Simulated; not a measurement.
Input and output of a self-consistent single point for CdSe (P3m1, 4 atoms in the cell) (unnamed code).

Method of the run: PBEsol, default PAW files made with PBE (plane waves; the unnamed code).

```xyz
4
Lattice="2.1435 -3.7127 0.0000 2.1435 3.7127 0.0000 0.0000 0.0000 6.9890" Properties=species:S:1:pos:R:3 pbc="T T T"
Cd     2.1435    -1.2376     3.5445
Cd     2.1435     1.2376     0.0000
Se     2.1435    -1.2376     6.1223
Se     2.1435     1.2376     2.6279
```

Reference input (self-consistent single point, DFT, PBEsol, plane waves, default PAW files made with PBE): basis.ecutwfc = 420 eV; kpoints.mp_grid.grid = 7 7 4; hamiltonian.xc = pbesol; hamiltonian.pseudopotentials = {kind: paw} (the program's default PAW files); scf.occupations.method = fermi_dirac; scf.occupations.width = 0.05 eV. This run's input differs from it in these lines:

```diff
@@ -23,3 +23,3 @@
     method: fermi_dirac
-    width: 0.05 eV
+    width: 0.5 eV
 output:
```

Output, abridged:

```
SCF iter   1: F=—  HF=-27218.917157 eV  |F-HF|=—  |Δ(HF+E_count)|=         —  Δρ=4.90e-3  dr2=3.51e-2  ethr=1.77e-3  ⟨swp⟩=8.6  Hψ=6155  notcnv=0
all-band conjugate gradients solve this SCF's bands
preconditioner: auto → Resta (q_TF=auto, 2.537 Å⁻¹)
SCF iter   2: F=—  HF=-27218.908106 eV  |F-HF|=—  |Δ(HF+E_count)|=   9.05e-3  Δρ=1.89e-3  dr2=6.10e-3  ethr=4.87e-5  ⟨swp⟩=2.4  Hψ=2476  notcnv=0
   [... lines left out ...]
SCF iter   4: F=—  HF=-27218.907463 eV  |F-HF|=—  |Δ(HF+E_count)|=   8.71e-5  Δρ=2.92e-4  dr2=1.03e-4  ethr=4.77e-7  ⟨swp⟩=2.0  Hψ=1909  notcnv=0
SCF iter   5: F=—  HF=-27218.907454 eV  |F-HF|=—  |Δ(HF+E_count)|=   9.32e-6  Δρ=8.68e-5  dr2=8.89e-6  ethr=1.43e-7  ⟨swp⟩=2.0  Hψ=2073  notcnv=0
SCF iter   6: F=—  HF=-27218.907441 eV  |F-HF|=—  |Δ(HF+E_count)|=   1.29e-5  Δρ=2.29e-5  dr2=1.37e-6  ethr=1.23e-8  ⟨swp⟩=2.0  Hψ=1944  notcnv=0
SCF iter   7: F=-27218.907441 eV  HF=-27218.907441 eV  |F-HF|=7.42e-8  |Δ(HF+E_count)|=   7.46e-8  Δρ=8.83e-6  dr2=7.51e-8  ethr=1.39e-10  ⟨swp⟩=4.7  Hψ=5749  notcnv=0
SCF 1 converged in 7 iterations: F = -27218.907441 eV  dr2 = 7.51e-8
Free energy (F): -27218.907441 eV
Internal energy: -27218.484892 eV  (E = F + TS)
E sigma→0 (E₀):  -27218.696166 eV
Entropy (-TS):   -0.422549 eV (-105.637 meV/atom)
Fermi energy:    8.616739 eV
--- Forces (eV/Å), atoms counted from 1 ---
  atom   1  Cd    -0.00000000     0.00000000    -0.31330745
  atom   2  Cd    -0.00000000    -0.00000000     0.05743475
  atom   3  Se     0.00000000     0.00000000     0.20290089
  atom   4  Se     0.00000000    -0.00000000     0.05297572
--- Stress (GPa, compression-positive) ---
        0.766902       0.000000       0.000000
        0.000000       0.766902      -0.000000
        0.000000       0.000000       1.728328
  P = ⅓ Tr σ = 1.0874 GPa (10.874 kbar)
  The stress holds the Pulay correction. Without it, at fixed plane waves, as pw.x and ABINIT print it: P = 1.0621 GPa
```

The run converged in 7 iterations. Against the reference run the free energy drops by 25.8 meV/atom, the pressure goes from 0.64 to 1.09 GPa and the largest force goes from 0.332 to 0.313 eV/Å.

The starting cell has typed, rounded lattice constants, without a prior relaxation at this level. Its lattice was rescaled by up to half a per cent. One atom was moved a little off its site on purpose. The unnamed code's pressure includes its estimate of the finite-basis (Pulay) stress. A gap is left out here, as mesh or smearing make it unsure.

Keys are those of the unnamed code.
